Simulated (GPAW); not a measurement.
GPAW run on Mg₁₄ZrBi (P-6m2, 16 atoms in the cell): self-consistent single point.

Computed with PBEsol-D3(BJ), GPAW PAW datasets PBEsol (made by gpaw-setup) (plane waves; GPAW).

```yaml
crystal:
  lattice:
    - [6.39628, 0.00000, 0.00000]
    - [-3.19814, 5.53934, 0.00000]
    - [0.00000, 0.00000, 10.52298]
  atoms:
    - { symbol: Mg, position: [0.00499, 0.50250, 0.00000] }
    - { symbol: Mg, position: [0.49750, 0.99501, 0.00000] }
    - { symbol: Mg, position: [0.49750, 0.50250, 0.00000] }
    - { symbol: Mg, position: [0.99704, 0.49852, 0.50000] }
    - { symbol: Mg, position: [0.50148, 0.00296, 0.50000] }
    - { symbol: Mg, position: [0.50148, 0.49852, 0.50000] }
    - { symbol: Mg, position: [0.16382, 0.83618, 0.24275] }
    - { symbol: Mg, position: [0.67236, 0.83618, 0.75725] }
    - { symbol: Mg, position: [0.16382, 0.32764, 0.24275] }
    - { symbol: Mg, position: [0.16382, 0.83618, 0.75725] }
    - { symbol: Mg, position: [0.67236, 0.83618, 0.24275] }
    - { symbol: Mg, position: [0.16382, 0.32764, 0.75725] }
    - { symbol: Mg, position: [0.66667, 0.33333, 0.24311] }
    - { symbol: Mg, position: [0.66667, 0.33333, 0.75689] }
    - { symbol: Zr, position: [0.00000, 0.00000, 0.00000] }
    - { symbol: Bi, position: [0.00000, 0.00000, 0.50000] }
```

Reference input (self-consistent single point, DFT PBEsol, plane waves, GPAW PAW datasets PBEsol (made by gpaw-setup)): mode = pw; ecut = 850 eV; xc = PBEsol; kpts = 3 3 2; mesh shift (steps) = 0 0 0; occupations.name = fermi-dirac; occupations.width = 0.05 eV; nbands = -22; convergence.density = 1e-05 e/electron; convergence.energy = 1e-05 eV/electron; symmetry.symmorphic = false; symmetry.tolerance = 0.0005. This run's input differs from it in these lines:

```diff
@@ -1,3 +1,5 @@
 from ase import Atoms
+from ase.calculators.mixing import SumCalculator
 from ase.units import GPa
+from dftd3.ase import DFTD3
 from gpaw import GPAW, PW, FermiDirac
@@ -36,3 +38,5 @@
 
-atoms.calc = calc
+disp = DFTD3(damping='d3bj', params_tweaks={'method': 'pbesol', 'atm': False})
+
+atoms.calc = SumCalculator([calc, disp])
```

Log, with long lists cut:

```
     iter     time        total  log10-change:
                         energy   eigst   dens
iter:   1 --:--:--   -40.256499
iter:   2 --:--:--   -39.609105   -0.40  -1.43
iter:   3 --:--:--   -39.418370   -1.17  -1.53
iter:   4 --:--:--   -39.189604   -1.60  -1.60
iter:   5 --:--:--   -39.183877   -1.99  -1.83
iter:   6 --:--:--   -39.190690   -2.46  -2.06
iter:   7 --:--:--   -39.175610   -3.15  -2.29
iter:   8 --:--:--   -39.145714   -3.01  -2.49
iter:   9 --:--:--   -39.143811   -4.04  -2.67
iter:  10 --:--:--   -39.143420   -4.41  -2.99
iter:  11 --:--:--   -39.141544   -4.70  -3.12
iter:  12 --:--:--   -39.141435   -5.61  -3.25
   [... lines left out ...]
iter:  14 --:--:--   -39.141051c  -5.46  -3.31
iter:  15 --:--:--   -39.141044c  -5.97  -3.68
iter:  16 --:--:--   -39.140987c  -6.09  -3.77
iter:  17 --:--:--   -39.140993c  -6.52  -3.91
iter:  18 --:--:--   -39.141010c  -7.05  -3.95
iter:  19 --:--:--   -39.141034c  -6.83  -4.01
iter:  20 --:--:--   -39.141031c  -7.32  -4.14
iter:  21 --:--:--   -39.141032c  -8.34c -4.24
iter:  22 --:--:--   -39.141022c  -7.64c -4.27
iter:  23 --:--:--   -39.141022c  -8.57c -4.51
iter:  24 --:--:--   -39.141024c  -7.96c -4.57
iter:  25 --:--:--   -39.141018c  -8.31c -4.99
iter:  26 --:--:--   -39.141019c  -9.43c -5.39c
Converged after 26 iterations.

Dipole moment: (-13.328383, 7.695146, 0.000000) |e|*Ang

Energy contributions relative to reference atoms: (reference = -758659.341748)

Kinetic:        -11.326204
Potential:      +28.495272
External:        +0.000000
XC:             -54.607051
Entropy (-ST):   -0.061873
Local:           -1.672100
SIC:             +0.000000
--------------------------
Free energy:    -39.171955
Extrapolated:   -39.141019

Showing only first 2 kpts
 Kpt  Band  Eigenvalues  Occupancy
  0    81      3.16946    2.00000
  0    82      3.28764    2.00000
  0    83      3.28765    2.00000
  0    84      3.39866    2.00000

  1    81      3.49649    2.00000
  1    82      3.49650    2.00000
  1    83      3.58696    1.99999
  1    84      4.07812    1.87066

Fermi level: 4.21170

No gap
   [... lines left out ...]
 10 Mg    0.10427    0.06020    0.06279
 11 Mg   -0.00000   -0.12040   -0.06279
 12 Mg   -0.00000    0.00000    0.09192
 13 Mg   -0.00000    0.00000   -0.09192
 14 Zr    0.00000    0.00000    0.00000
 15 Bi   -0.00000    0.00000    0.00000

Stress tensor:
     0.005069    -0.000000     0.000000
    -0.000000     0.005069     0.000000
     0.000000     0.000000     0.010900
Stress (GPa, Voigt): [2.9329 2.9329 3.863  0.     0.     0.    ]
```

The run converged in 26 iterations. The energies, forces by atom and stress tensor in GPAW's own log are those of PBEsol alone. D3(BJ) is added afterwards: it contributes -4.72 eV, which brings the extrapolated energy to -43.86 eV, and it is included in the last stress line (in GPa). GPAW prints stress with tension positive. Against the reference run the pressure goes from -1.12 to -3.24 GPa and the largest force moves little (0.136 to 0.134 eV/Å).

The starting cell comes from a database of computed structures (which also holds hypothetical and non-ambient phases and stackings), without a prior relaxation at this level. With a pressure of about -3 GPa the cell is away from its equilibrium volume at this level.

Cost on one core of a shared machine: roughly 10 min.
